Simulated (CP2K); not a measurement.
A self-consistent single point of CrAgP2Se6 (C2, 10 atoms in the cell) with CP2K.

Computed with PBEsol, GPW, DZVP-MOLOPT-SR-GTH basis, GTH-PBE potentials (GTH_POTENTIALS) run with CP2K.

```xyz
10
Lattice="6.3811 0.0000 0.0000 -3.1904 5.5263 0.0000 -1.0275 -1.7796 7.0575" Properties=species:S:1:pos:R:3 pbc="T T T"
Cr     3.1875     1.8439     0.0000
Ag    -0.0017     3.6853     0.0000
P      0.0031    -0.0008     1.1100
P      2.1655     3.7444     5.9475
Se     2.1414     0.2367     1.7047
Se     3.0289     1.7738     5.3528
Se    -1.2753     1.7358     1.7063
Se     0.0223     3.9833     5.3512
Se     2.3242     3.5535     1.7002
Se     0.2477    -0.0428     5.3574
```
Moments meant for the start (each program seeds them in its own way; μB, in the order of the atoms Cr Ag P P Se Se Se Se Se Se): 3.0 0.0 0.0 0.0 0.0 0.0 0.0 0.0 0.0 0.0.

Reference input (self-consistent single point, DFT PBEsol, GPW, DZVP-MOLOPT-SR-GTH basis, GTH-PBE potentials (GTH_POTENTIALS)): UKS = T; CUTOFF = 600 Ry; REL_CUTOFF = 40 Ry; SMEAR/METHOD = FERMI_DIRAC; ELECTRONIC_TEMPERATURE = 116.05 K; KPOINTS/SCHEME = MONKHORST-PACK 3 3 3; XC_FUNCTIONAL = PBE:PBESOL; Cr/BASIS_SET = DZVP-MOLOPT-SR-GTH-q14; Cr/POTENTIAL = GTH-PBE-q14; Ag/BASIS_SET = DZVP-MOLOPT-SR-GTH-q11; Ag/POTENTIAL = GTH-PBE-q11; P/BASIS_SET = DZVP-MOLOPT-SR-GTH-q5. This run's input differs from it in these lines:

```diff
@@ -42,3 +42,4 @@
     &KPOINTS
-      SCHEME MONKHORST-PACK 3 3 3
+      SCHEME MONKHORST-PACK 3 3 2
+      GAMMA_CENTERED T
     &END KPOINTS
```

Output, abridged:

```
 SCF WAVEFUNCTION OPTIMIZATION

  Step     Update method      Time    Convergence         Total energy    Change
     1 NoMix/Diag. 0.30E+00      -     1.03654891      -193.8354707345 -1.94E+02
     2 Broy./Diag. 0.30E+00      -     0.57104808      -200.2012958078 -6.37E+00
     3 Broy./Diag. 0.30E+00      -     0.30393561      -187.4165676313  1.28E+01
     4 Broy./Diag. 0.30E+00      -     0.03041974      -194.3001965536 -6.88E+00
     5 Broy./Diag. 0.30E+00      -     0.02692943      -193.6187180689  6.81E-01
     6 Broy./Diag. 0.30E+00      -     0.01507605      -193.1389831343  4.80E-01
   [... 23 lines left out ...]
    30 Broy./Diag. 0.30E+00      -     0.00000056      -193.3473659279  1.06E-06
    31 Broy./Diag. 0.30E+00      -     0.00000012      -193.3473591360  6.79E-06
    32 Broy./Diag. 0.30E+00      -     0.00000012      -193.3473616025 -2.47E-06
    33 Broy./Diag. 0.30E+00      -     0.00000005      -193.3473630367 -1.43E-06
  *** SCF run converged in    33 steps ***

  Overlap energy of the core charge distribution:               0.00000001053277
  Self energy of the core charge distribution:               -361.59443935914169
  Core Hamiltonian energy:                                     94.36633994169583
  Hartree energy:                                             105.14013654475698
  Exchange-correlation energy:                                -31.25940017458763
  Electronic entropic energy:                                  -0.00000000000000
  Fermi energy:                                                 0.15254005495524

  Total energy:                                              -193.34736303674373
  Total energy (extrapolated to T->0):                       -193.34736303674373

   [... lines left out ...]

 STRESS| Analytical stress tensor [bar]
 STRESS|                        x                   y                   z
 STRESS|      x       -1.28574449945E+04   3.19411858835E+02  -2.99753309656E+01
 STRESS|      y        3.19411858835E+02  -1.24885277263E+04  -5.19270294314E+01
 STRESS|      z       -2.99753309656E+01  -5.19270294314E+01  -1.15593440306E+04
 STRESS| 1/3 Trace                                            -1.23017722505E+04
```

The run converged in 33 iterations. Against the reference run the free energy hardly moves (within 1 meV/atom), the pressure moves little (-1.24 to -1.23 GPa), the largest force hardly changes (0.275 to 0.270 eV/Å), the gap on the mesh goes from 0.694 to 0.767 eV and the net moment is 0.30 μB/atom in both, since the input holds it fixed (MULTIPLICITY = 4).

The starting cell comes from a database of computed structures (which also holds hypothetical and non-ambient phases and stackings), without a prior relaxation at this level. With one magnetic atom in the cell only a parallel order is possible. Values carry the incompleteness of an atom-centred basis. The potentials were made for another functional than the one used. Another mesh or the band path of this cell gives a smaller gap, so this value is not converged in the mesh.

Cost on one core of a shared machine: roughly 4 min.
